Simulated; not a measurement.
## MgS: response to strain

The parent structure is MgS in the rock salt structure (space group Fm-3m, No. 225; a = 5.230 Å). Axes: x, y, z lie along the cube axes.

Strains are applied to the cell and any free atomic positions relax.

Method: DFT with PBE, PAW potentials and a 420 eV plane-wave cutoff, without spin-orbit coupling.

```tsv
variant	electron mass	smallest direct gap	band gap
base	0.52 mₑ along k, 0.29 mₑ across (at X)	3.60 eV	2.76 eV
uniaxial strain ε_zz = −3.00 %	0.50 mₑ along k, 0.30 mₑ across (at X)	3.80 eV	2.68 eV
uniaxial strain ε_zz = −2.50 %	0.50 mₑ along k, 0.30 mₑ across (at X)	3.76 eV	2.69 eV
uniaxial strain ε_zz = −2.00 %	0.51 mₑ along k, 0.30 mₑ across (at X)	?	?
uniaxial strain ε_zz = −1.50 %	0.51 mₑ along k, 0.30 mₑ across (at X)	3.70 eV	2.72 eV
uniaxial strain ε_zz = −0.50 %	0.52 mₑ along k, 0.29 mₑ across (at X)	3.64 eV	2.74 eV
uniaxial strain ε_zz = +1.00 %	0.52 mₑ along k, 0.29 mₑ across (at X)	3.50 eV	2.69 eV
uniaxial strain ε_zz = +1.50 %	0.51 mₑ along k, 0.30 mₑ across (at X)	3.45 eV	2.66 eV
uniaxial strain ε_zz = +2.00 %	0.51 mₑ along k, 0.30 mₑ across (at X)	3.40 eV	2.63 eV
uniaxial strain ε_zz = +3.00 %	0.50 mₑ along k, 0.30 mₑ across (at X)	3.30 eV	2.57 eV
```

What belongs in the blanks?


- uniaxial strain ε_zz = −2.00 %, smallest direct gap: 3.73 eV
- uniaxial strain ε_zz = −2.00 %, band gap: 2.71 eV

Effective masses come from finite differences of ±0.01 Å⁻¹. Along k means along the line from Γ to the band edge. Gaps are read on the SCF mesh and a high-symmetry path. Whether these cells are dynamically stable was not tested.
